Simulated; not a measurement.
```yaml
crystal:
  lattice:
    - [3.21619, 0.00000, 0.00000]
    - [0.00000, 3.21619, 0.00000]
    - [0.00000, 0.00000, 28.23500]
  atoms:
    - { symbol: B, position: [0.00000, 0.00000, 0.04844] }
    - { symbol: P, position: [0.50000, 0.00000, 0.08894] }
    - { symbol: B, position: [0.50000, 0.50000, 0.12918] }
    - { symbol: P, position: [0.00000, 0.50000, 0.16947] }
    - { symbol: B, position: [0.00000, 0.00000, 0.20973] }
    - { symbol: P, position: [0.50000, 0.00000, 0.25000] }
    - { symbol: B, position: [0.50000, 0.50000, 0.29027] }
    - { symbol: P, position: [0.00000, 0.50000, 0.33053] }
    - { symbol: B, position: [0.00000, 0.00000, 0.37082] }
    - { symbol: P, position: [0.50000, 0.00000, 0.41106] }
    - { symbol: B, position: [0.50000, 0.50000, 0.45156] }
    - { symbol: P, position: [0.00000, 0.50000, 0.49068] }
    - { symbol: Ga, position: [0.00000, 0.00000, 0.54807] }
    - { symbol: N, position: [0.50000, 0.00000, 0.58861] }
    - { symbol: Ga, position: [0.50000, 0.50000, 0.62910] }
    - { symbol: N, position: [0.00000, 0.50000, 0.66930] }
    - { symbol: Ga, position: [0.00000, 0.00000, 0.70973] }
    - { symbol: N, position: [0.50000, 0.00000, 0.75000] }
    - { symbol: Ga, position: [0.50000, 0.50000, 0.79027] }
    - { symbol: N, position: [0.00000, 0.50000, 0.83070] }
    - { symbol: Ga, position: [0.00000, 0.00000, 0.87090] }
    - { symbol: N, position: [0.50000, 0.00000, 0.91139] }
    - { symbol: Ga, position: [0.50000, 0.50000, 0.95193] }
    - { symbol: P, position: [0.00000, 0.50000, 0.00932] }
```

Level of theory: PBE (plane waves to 420 eV, PAW). Spin–orbit coupling is left out; PBE gaps are too small against experiment. Its k-point mesh 7×7×1, Fermi–Dirac width 0.01 eV.

Problem. This cell holds two materials in layers. Name them, and give its gap.

Solution. A (001) superlattice of 6 double layers of BP and 6 of GaN (both in the zinc blende type), in-plane lattice that of BP; the last plane of GaN is replaced by that of BP, so both interfaces are alike; the cell holds B6P7Ga6N5 (GaN held in this type, which need not be the stable form).
The PBE gap of the superlattice over the mesh and listed points off it is under 0.05 eV.
